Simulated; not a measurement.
Cell and atoms of liquid or glassy (it is in mid-quench) indium oxide (In28O42): The frame is taken from the quench, at a set temperature of 1080 K (mean kinetic temperature of the ramp that ends there 1230 K), run with the CHGNet potential and a short-range wall. O atoms were pushed apart under 1.9 Å during the dynamics, to hinder bonds among them. The volume is set by the preparation, not predicted. It is a model cell: composition and starting density were chosen by hand, and all elements were melted together. Levels lie close to the Fermi energy in this frame, and no moments were tried. The stretch lasted under a few ps.

```
In2O3
1.0
   10.08471     0.00000     0.00000
    0.00000    10.08471     0.00000
    0.00000     0.00000    10.08471
In O
28 42
Direct
  0.18889   0.69546   0.41986
  0.50487   0.51457   0.30825
  0.13753   0.06463   0.10925
  0.48583   0.20341   0.18918
  0.02230   0.65369   0.67714
  0.98503   0.29565   0.58986
  0.49039   0.99456   0.66818
  0.77742   0.62405   0.41942
  0.37074   0.33064   0.55631
  0.05225   0.74143   0.10245
  0.23488   0.07284   0.44648
  0.86094   0.32127   0.21612
  0.93454   0.96389   0.44699
  0.41434   0.44992   0.95021
  0.43605   0.64897   0.61559
  0.22668   0.80834   0.84664
  0.92272   0.00841   0.77449
  0.18757   0.37554   0.27512
  0.67333   0.44624   0.74865
  0.69565   0.18835   0.90290
  0.27908   0.15893   0.84966
  0.68926   0.21389   0.50971
  0.02901   0.34202   0.90937
  0.53800   0.87647   0.39355
  0.40396   0.75892   0.09198
  0.71269   0.78757   0.81430
  0.75566   0.94039   0.13582
  0.76368   0.57778   0.08518
  0.51614   0.97409   0.16168
  0.22425   0.68453   0.68340
  0.99475   0.69014   0.47541
  0.92380   0.43834   0.06073
  0.15268   0.29850   0.45811
  0.11600   0.90903   0.38046
  0.04303   0.09665   0.62491
  0.83591   0.89725   0.64261
  0.04364   0.24508   0.16023
  0.79268   0.41814   0.53489
  0.38117   0.86778   0.52509
  0.35330   0.62899   0.93021
  0.57075   0.04809   0.47573
  0.47986   0.45459   0.70492
  0.44382   0.23165   0.98567
  0.90282   0.65934   0.22241
  0.33067   0.98209   0.81041
  0.05302   0.44903   0.72241
  0.73077   0.96322   0.92163
  0.61045   0.44246   0.93105
  0.41160   0.72544   0.29062
  0.33968   0.13971   0.62706
  0.87762   0.18409   0.39906
  0.60203   0.65306   0.49786
  0.06692   0.10406   0.92116
  0.52858   0.79797   0.73645
  0.02040   0.78472   0.87578
  0.61538   0.72481   0.05674
  0.80393   0.62915   0.73748
  0.69439   0.46432   0.25267
  0.33532   0.53252   0.45819
  0.61320   0.20844   0.69791
  0.52731   0.29365   0.40315
  0.85457   0.24822   0.81521
  0.22830   0.87512   0.05977
  0.27526   0.15108   0.26766
  0.21624   0.34507   0.93854
  0.76162   0.90433   0.33720
  0.96522   0.93092   0.13138
  0.71730   0.18757   0.12543
  0.18097   0.59865   0.21018
  0.38663   0.41173   0.15418
```

Computed with PBE, scalar-relativistic without spin-orbit coupling (plane waves to 420 eV, PAW). Sampling: the zone centre alone; Fermi-Dirac width 0.1 eV; no spin polarisation. One k-point is coarse where levels lie close to the Fermi energy, as here: forces can move by some tenths of an eV/Å on a denser mesh.

Problem. What static pressure (without the ions' kinetic part) does the frame have on this sampling and cutoff?

Solution. -0.34 GPa

Problem. Give the DFT forces beside those of the CHGNet potential, and the mean absolute difference of the components.

Solution. 
| atom | Fx | Fy | Fz | Fx CHGNet | Fy CHGNet | Fz CHGNet |
|---|---|---|---|---|---|---|
| In1 | 1.56 | 0.65 | -1.75 | 1.32 | 0.51 | -1.84 |
| In2 | -1.92 | 0.19 | 0.61 | -1.66 | 0.26 | 0.36 |
| In3 | -0.82 | -0.71 | 1.51 | -0.80 | -0.46 | 1.30 |
| In4 | 0.24 | -1.14 | 0.05 | 0.14 | -1.10 | -0.08 |
| In5 | -2.24 | -0.92 | 1.69 | -1.85 | -0.79 | 1.51 |
| In6 | -0.67 | 0.79 | -0.56 | -0.57 | 0.84 | -0.50 |
| In7 | -0.19 | -0.06 | -0.06 | 0.15 | 0.05 | -0.17 |
| In8 | 3.47 | -0.77 | -0.46 | 3.16 | -0.66 | -0.80 |
| In9 | 0.54 | 1.16 | -0.21 | 0.43 | 0.87 | -0.20 |
| In10 | 0.28 | 0.15 | 0.20 | -0.05 | 0.00 | 0.53 |
| In11 | -0.48 | -1.13 | 1.86 | -0.33 | -0.91 | 1.65 |
| In12 | -1.08 | -2.22 | 0.86 | -0.72 | -1.73 | 0.71 |
| In13 | -1.69 | 0.18 | 0.52 | -1.63 | 0.19 | 0.49 |
| In14 | -1.48 | -2.69 | -0.12 | -1.48 | -2.69 | -0.06 |
| In15 | -1.26 | 0.68 | 1.26 | -1.12 | 0.77 | 1.12 |
| In16 | 0.93 | 0.03 | 0.44 | 0.70 | -0.15 | 0.32 |
| In17 | 2.10 | 1.56 | 2.63 | 1.88 | 1.31 | 2.37 |
| In18 | 0.43 | 0.45 | -2.68 | 0.18 | 0.55 | -2.67 |
| In19 | 3.44 | 0.38 | -3.11 | 3.02 | 0.31 | -2.72 |
| In20 | -3.42 | -0.79 | 2.58 | -3.31 | -0.46 | 2.22 |
| In21 | -0.78 | 2.74 | 0.97 | -0.80 | 2.86 | 1.10 |
| In22 | 1.08 | 0.52 | -1.46 | 0.94 | 0.45 | -1.27 |
| In23 | -3.04 | -0.16 | -0.10 | -2.44 | -0.30 | 0.01 |
| In24 | 0.47 | -1.92 | -3.11 | 0.43 | -1.52 | -2.81 |
| In25 | 0.96 | 0.74 | -0.26 | 0.98 | 0.58 | -0.18 |
| In26 | -0.08 | 0.09 | 0.26 | -0.12 | 0.01 | 0.27 |
| In27 | -1.38 | 0.81 | -0.44 | -1.22 | 0.52 | -0.22 |
| In28 | -0.85 | -0.18 | -0.82 | -0.64 | 0.10 | -0.74 |
| O29 | 0.57 | -0.02 | 0.97 | 0.66 | -0.05 | 0.97 |
| O30 | 0.78 | 0.26 | -1.22 | 0.57 | 0.13 | -1.15 |
| O31 | -1.64 | -0.56 | 0.85 | -1.49 | -0.47 | 0.78 |
| O32 | -0.95 | 1.51 | -0.93 | -1.14 | 1.24 | -0.78 |
| O33 | 0.92 | -0.05 | 0.99 | 1.09 | -0.12 | 0.93 |
| O34 | 1.34 | 0.33 | 0.03 | 1.29 | 0.19 | 0.16 |
| O35 | -0.05 | -0.22 | -0.82 | 0.11 | -0.24 | -0.93 |
| O36 | -0.69 | -0.70 | -1.23 | -0.58 | -0.55 | -0.95 |
| O37 | 1.16 | 0.59 | 0.74 | 1.21 | 0.48 | 0.57 |
| O38 | 0.04 | -0.41 | 0.87 | 0.02 | -0.31 | 0.79 |
| O39 | -1.19 | -0.25 | -0.10 | -1.20 | -0.26 | -0.23 |
| O40 | -1.22 | 3.90 | 0.25 | -1.16 | 3.81 | 0.23 |
| O41 | 0.42 | 1.05 | 1.39 | 0.29 | 0.82 | 1.34 |
| O42 | -2.67 | 0.37 | -1.29 | -2.39 | 0.24 | -1.36 |
| O43 | 0.69 | -1.32 | -1.52 | 0.98 | -1.26 | -1.29 |
| O44 | -1.40 | -0.10 | 0.17 | -1.71 | -0.07 | 0.33 |
| O45 | 0.94 | -2.90 | 0.18 | 0.79 | -2.68 | 0.20 |
| O46 | -0.37 | -0.77 | -0.33 | -0.51 | -0.56 | -0.43 |
| O47 | 0.77 | 1.08 | -0.44 | 0.81 | 1.08 | -0.44 |
| O48 | 2.76 | -0.03 | 2.36 | 3.03 | 0.02 | 2.20 |
| O49 | 0.79 | -0.50 | 0.54 | 0.69 | -0.45 | 0.61 |
| O50 | -0.90 | 1.55 | -0.65 | -0.88 | 1.39 | -0.81 |
| O51 | -0.51 | 0.14 | 0.78 | -0.50 | 0.04 | 0.83 |
| O52 | -0.39 | 0.50 | -1.41 | -0.21 | 0.27 | -1.36 |
| O53 | 0.39 | 0.35 | -1.59 | 0.23 | 0.21 | -1.68 |
| O54 | -0.20 | 0.13 | 0.11 | -0.17 | 0.02 | 0.16 |
| O55 | -0.07 | -0.44 | -0.46 | -0.03 | -0.20 | -0.58 |
| O56 | 1.50 | 0.08 | -0.28 | 1.49 | 0.06 | -0.51 |
| O57 | 0.09 | -1.46 | 0.20 | 0.27 | -1.32 | 0.07 |
| O58 | 1.08 | 0.77 | 0.15 | 0.73 | 0.64 | 0.34 |
| O59 | 0.13 | -0.86 | 0.19 | 0.14 | -0.75 | 0.44 |
| O60 | -0.26 | -0.59 | 1.52 | -0.24 | -0.55 | 1.49 |
| O61 | -1.39 | 1.29 | -0.78 | -1.40 | 1.35 | -0.76 |
| O62 | 2.50 | 0.83 | -1.38 | 2.02 | 0.59 | -1.21 |
| O63 | 0.07 | -0.69 | -0.05 | 0.04 | -0.46 | -0.04 |
| O64 | 0.93 | 0.36 | -1.69 | 0.83 | 0.26 | -1.31 |
| O65 | 3.03 | -0.52 | -0.60 | 2.65 | -0.55 | -0.51 |
| O66 | -0.44 | -1.11 | 0.76 | -0.29 | -1.03 | 0.61 |
| O67 | 0.05 | 0.28 | 0.13 | -0.01 | 0.07 | 0.06 |
| O68 | -0.48 | -0.42 | -0.53 | -0.47 | -0.36 | -0.54 |
| O69 | -0.54 | 0.06 | 0.90 | -0.40 | 0.04 | 1.02 |
| O70 | 0.26 | 0.03 | 2.93 | 0.25 | -0.12 | 3.04 |
(forces in eV/Å)
Mean absolute difference 0.140 eV/Å against an r.m.s. DFT component of 1.23 eV/Å.
